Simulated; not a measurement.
Start from SnTe in the rock salt structure (space group Fm-3m, No. 225; a = 6.409 Å). Axes: x, y, z lie along the cube axes.

The values are results of DFT with PBE, PAW potentials and a 420 eV plane-wave cutoff, spin-orbit coupling left out, not measurements.

Before the change:

- Band gap = 0.05 eV

Now apply this change: a free-standing slab of 5 layers (10 atoms, 2 a layer) is cut normal to the z axis, with 15 Å of vacuum and the in-plane cell held at bulk.

Predict the new change of the spacing d12 from its bulk value of 3.205 Å.

The change of the spacing d12 from its bulk value of 3.205 Å is -5.4 %.

What does the calculation give for the band gap after the change?

The band gap goes up by 0.334 eV to 0.39 eV.

What happens to the excess energy per area of both faces?

The excess energy per area of both faces (slab less bulk energy over the cell's area: twice a surface energy) amounts to 0.3 J/m² (uncertain by up to 0.08 J/m²).

Estimate the effect on the gap character.

The gap character comes out as direct at X.

Slab and bulk use different k-meshes, which limits the precision of the excess energy. Spin-orbit coupling, missing from the scalar runs, can matter with Te. Whether these cells are dynamically stable was not tested. The zero or small gap of SnTe can change with the level of theory. Labels are those of the standard path for the cell's own space group.
